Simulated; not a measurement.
Take SnO in the litharge type structure (space group P4/nmm, No. 129; a = 3.836 Å, c = 4.757 Å; layered, stacked along the Cartesian z axis) as the base. Axes: x, y, z lie along a, b, c of the conventional cell.

Computed with PBE-D3(BJ) (PAW, no SOC), earlier PAW set.

Base values:

- Shortest interatomic distance = 2.241 Å
- Band gap = zero
- Pressure = 0.0 GPa

The change: the cell is compressed by 0.77 % along y with no lateral relaxation, atoms relaxed at fixed cell.

**Question.** How does this affect the shortest interatomic distance, energy relative to the base, band gap and pressure?

**Answer.** The shortest interatomic distance drops by 0.007 Å to 2.234 Å; the energy goes up by 0.3 meV/atom; the band gap stays zero; the pressure (mean of the normal stresses, compression positive) goes from zero to 0.5 GPa.

The cells carry an imposed strain or load. No phonon test of stability was made. The final runs are not spin-polarised. The zero or small gap of SnO can change with the level of theory.
